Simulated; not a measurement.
Output of an unnamed-code run (abridged):

```
WARN dft: RAYON_NUM_THREADS=1 ignored (pool sized by the plan → 1); use --threads N
Pseudopotentials: kind: paw
Pseudopotential: Na, paw, valence charge 9
Pseudopotential: S, paw, valence charge 6
Crystal: 3 atoms, lattice volume = 69.304 Å³
Basis set: ecut = 420 eV, 1363 PW (Γ), exchange–correlation on 64×64×64 points (8 copies of the dense FFT grid, shifted against one another)
Bands: 16, of which v1, the nominal top of the filled ones, is band 12 counted from 1 (11 counted from 0)
Symmetry: 8 space group operations
Space group: I4mm (ITA 107), of the structure as read, at distance tolerance 4.1e-5 Å
k-points: 40 of 343 (time reversal used)
Initial density: superposition of atomic densities (neutral atoms: chi_scale 0, normalization atom), corrected by the library's trained network
Initial wavefunctions: pseudopotential atomic-orbital guess
Eigensolver: davidson
Functional: x = pbe(κ = 0.804, μ = 0.2195149727645171), c = pbe(β = 0.06672455060314922)
SCF iter   1: F=—  HF=-3878.137201 eV  |F-HF|=—  |Δ(HF+E_count)|=         —  Δρ=3.42e-4  dr2=1.15e-4  ethr=1.77e-3  ⟨swp⟩=6.0  Hψ=3086  notcnv=0
all-band conjugate gradients solve this SCF's bands
preconditioner: auto → none
SCF iter   2: F=—  HF=-3878.136467 eV  |F-HF|=—  |Δ(HF+E_count)|=   7.34e-4  Δρ=6.36e-4  dr2=6.49e-4  ethr=4.79e-7  ⟨swp⟩=3.0  Hψ=1610  notcnv=0
SCF iter   3: F=—  HF=-3878.136388 eV  |F-HF|=—  |Δ(HF+E_count)|=   7.87e-5  Δρ=4.80e-4  dr2=3.76e-4  ethr=4.79e-7  ⟨swp⟩=2.0  Hψ=727  notcnv=0
SCF iter   4: F=—  HF=-3878.136299 eV  |F-HF|=—  |Δ(HF+E_count)|=   8.86e-5  Δρ=4.06e-5  dr2=1.07e-6  ethr=4.79e-7  ⟨swp⟩=2.0  Hψ=800  notcnv=0
SCF iter   5: F=—  HF=-3878.136256 eV  |F-HF|=—  |Δ(HF+E_count)|=   4.37e-5  Δρ=8.18e-5  dr2=9.61e-6  ethr=4.47e-9  ⟨swp⟩=3.0  Hψ=1228  notcnv=0
SCF iter   6: F=—  HF=-3878.136253 eV  |F-HF|=—  |Δ(HF+E_count)|=   2.61e-6  Δρ=3.06e-5  dr2=1.24e-6  ethr=4.47e-9  ⟨swp⟩=2.0  Hψ=800  notcnv=0
SCF iter   7: F=-3878.136253 eV  HF=-3878.136253 eV  |F-HF|=3.34e-8  |Δ(HF+E_count)|=   3.78e-7  Δρ=5.87e-6  dr2=4.29e-8  ethr=4.17e-10  ⟨swp⟩=3.0  Hψ=2213  notcnv=0
SCF 1 converged in 7 iterations: F = -3878.136253 eV  dr2 = 4.29e-8
SCF converged after 7 iterations
Free energy (F): -3878.136253 eV
Harris-Foulkes:  -3878.136253 eV  (|F-HF|=3.34e-8)
Internal energy: -3878.136253 eV  (E = F + TS)
E sigma→0 (E₀):  -3878.136253 eV
Fermi energy:    3.375165 eV
--- Per-component energies (eV) ---
  E_band       = -441.140119
  E_kinetic    = 349.782184
  E_local      = -2814.417270  (includes V_loc(G=0)·N_el)
  E_nonlocal   = 258.744538
  E_hartree    = 1019.314342
  E_xc         = -176.550610
  E_vxc        = -189.534813  (∫ρ·V_xc dr)
  E_paw        = -1126.528013  (= ΣΔE_a)
  E_vpaw       = -84.340282  (= ΣTr[D̂ρ^β])
  E_aug_tail   = -0.000047  (compensation charges beyond the density's cutoff)
  E_ewald      = -1388.481376
  E_smearing   = -0.000000  (= −TS)
  E_closure    = -0.000000  (closes the sum)
  Σ components = -3878.136253   (vs F -3878.136253, Δ=0.00e0)
--- Forces (eV/Å), atoms counted from 1 ---
  atom   1  Na    -0.00000000    -0.00000000     0.07354009
  atom   2  Na     0.00000000     0.00000000     0.07354009
  atom   3  S      0.00000000     0.00000000    -0.14709299
  max |Σ_I F_I| component: 1.28e-5 eV/Å
--- Stress (GPa, compression-positive) ---
        0.681663       0.000000       0.000000
        0.000000       0.681663       0.000000
        0.000000       0.000000       0.653100
  P = ⅓ Tr σ = 0.6721 GPa (6.721 kbar)
  The stress holds the Pulay correction. Without it, at fixed plane waves, as pw.x and ABINIT print it: P = 0.6689 GPa
--- Band table (eV; the first three rows and the last of 40) ---
  k-point 0: bands = ["-48.1879", "-48.1757", "-20.1341", "-20.1341", "-20.1340", "-20.0789", "-20.0786", "-20.0786", "-8.0595", "2.0913", "2.0913", "2.0923", "4.6101", "9.8464", "9.8464", "9.8487"]
  k-point 1: bands = ["-48.1873", "-48.1763", "-20.1324", "-20.1316", "-20.1315", "-20.0829", "-20.0816", "-20.0814", "-8.0145", "1.6285", "2.0650", "2.0658", "5.2083", "9.5659", "9.9499", "9.9536"]
  k-point 2: bands = ["-48.1856", "-48.1780", "-20.1273", "-20.1244", "-20.1243", "-20.0934", "-20.0896", "-20.0894", "-7.9103", "0.9230", "2.0082", "2.0091", "6.2036", "9.0383", "9.6460", "9.6479"]
  k-point 39: bands = ["-48.1833", "-48.1801", "-20.1597", "-20.1430", "-20.1423", "-20.0748", "-20.0742", "-20.0654", "-7.7333", "0.6946", "1.4353", "1.6674", "6.2083", "8.3439", "10.3789", "11.3504"]
```

The structure:

```
CELL_PARAMETERS angstrom
      0.00000     3.26019     3.26019
      3.26019     0.00000     3.26019
      3.26019     3.26019     0.00000
ATOMIC_POSITIONS crystal
  Na 0.25000 0.25000 0.25000
  Na 0.75000 0.75000 0.75000
  S  0.00767 0.00767 0.99233
```

### Question
Reconstruct the input of this run.

### Answer
Other spellings and defaults could give the same log, and not every line can be read from it. The input that was run (DFT, PBE, plane waves, default PAW files):

Unnamed-code input:
```yaml
# Na2S
crystal:
  lattice:
    - [0.000000, 3.260190, 3.260190]
    - [3.260190, 0.000000, 3.260190]
    - [3.260190, 3.260190, 0.000000]
  atoms:
    - { symbol: Na, position: [0.250000, 0.250000, 0.250000] }
    - { symbol: Na, position: [0.750000, 0.750000, 0.750000] }
    - { symbol: S, position: [0.007668, 0.007668, -0.007668] }
basis:
  ecutwfc: 420.0 eV
kpoints:
  mp_grid:
    grid: [7, 7, 7]
hamiltonian:
  xc: pbe
  pseudopotentials:
    kind: paw
scf:
  occupations:
    method: fermi_dirac
    width: 0.02 eV
output:
  forces: true
  eigenvalues: true
  stress: true
```

The starting cell has typed, rounded lattice constants, without a prior relaxation at this level. Its lattice was rescaled by up to half a per cent. One atom was moved a little off its site on purpose. The unnamed code's pressure includes its estimate of the finite-basis (Pulay) stress.

The unnamed code is a quantum-chemistry and plane-wave program.
